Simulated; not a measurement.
**Pressure series in CsPbBr3**

The parent structure is CsPbBr3 in the cubic perovskite structure (space group Pm-3m, No. 221).

CsPbBr3 is taken in the cubic space group Pm-3m (No. 221), the cubic perovskite structure, Pearson symbol cP5. Lattice parameters: a = b = c = 5.7702 Å, α = β = γ = 90.00°. Cs on 1a has 12 Br at 4.080 Å (cuboctahedral). Pb on 1b sees 6 Br at 2.885 Å (octahedral). Br on 3c has 2 Pb at 2.885 Å and 4 Cs at 4.080 Å (octahedral). (Neighbours: up to the widest gap in distance over summed covalent radii, below 1.35, at either atom; cation-cation and far metal-metal contacts left out.)

Cell and atoms are relaxed at each pressure.

Calculations: LDA, no SOC.

Notes on the quantities. electron mass: degenerate bands, along [100].

| change | electron mass | shortest interatomic distance | hole mass | density | band gap |
|---|---|---|---|---|---|
| base | 0.066, 0.67, 0.67 mₑ (at R) | 2.885 Å | 0.11 mₑ (at R) | 5.01 g/cm³ | 1.17 eV |
| pressure −2 GPa | 0.083, 0.77, 0.77 mₑ (at R) | 2.983 Å | 0.16 mₑ (at R) | 4.54 g/cm³ | 1.57 eV |
| pressure −1 GPa | 0.074, 0.71, 0.71 mₑ (at R) | 2.927 Å | 0.13 mₑ (at R) | 4.80 g/cm³ | 1.36 eV |
| pressure 0.3 GPa | 0.064, 0.66, 0.66 mₑ (at R) | 2.874 Å | 0.10 mₑ (at R) | 5.07 g/cm³ | 1.11 eV |
| pressure 0.7 GPa | 0.061, 0.65, 0.65 mₑ (at R) | 2.860 Å | 0.093 mₑ (at R) | 5.14 g/cm³ | 1.04 eV |
| pressure 1.5 GPa | 0.055, 0.62, 0.62 mₑ (at R) | 2.835 Å | 0.080 mₑ (at R) | 5.28 g/cm³ | 0.91 eV |
| pressure 3 GPa | 0.045, 0.59, 0.59 mₑ (at R) | 2.796 Å | 0.060 mₑ (at R) | 5.51 g/cm³ | 0.68 eV |
| pressure 5 GPa | 0.030, 0.56, 0.56 mₑ (at R) | 2.753 Å | 0.036 mₑ (at R) | 5.77 g/cm³ | 0.41 eV |
| pressure 7.5 GPa | – | 2.709 Å | – | 6.05 g/cm³ | 0.09 eV |
| pressure 10 GPa | – | 2.672 Å | – | 6.31 g/cm³ | zero |

A case with no gap was solved on a k-mesh chosen for an insulator, which is coarse for it. Spin-orbit coupling, missing from the scalar runs, can matter with Pb. Load acts through the strain it causes; cell and atoms are relaxed under it. Masses are band curvatures over ±0.01 Å⁻¹ around the edge. Whether these cells are dynamically stable was not tested. No other phases were tried under pressure. The final runs are not spin-polarised. Many cubic perovskites are stable only at high temperature; tilts and polar distortions were not tested. This is not the structure that CsPbBr3 has at room temperature and ambient pressure. A zero or small gap of CsPbBr3 under pressure 7.5 GPa and CsPbBr3 under pressure 10 GPa can be the functional's error rather than a property of the material.
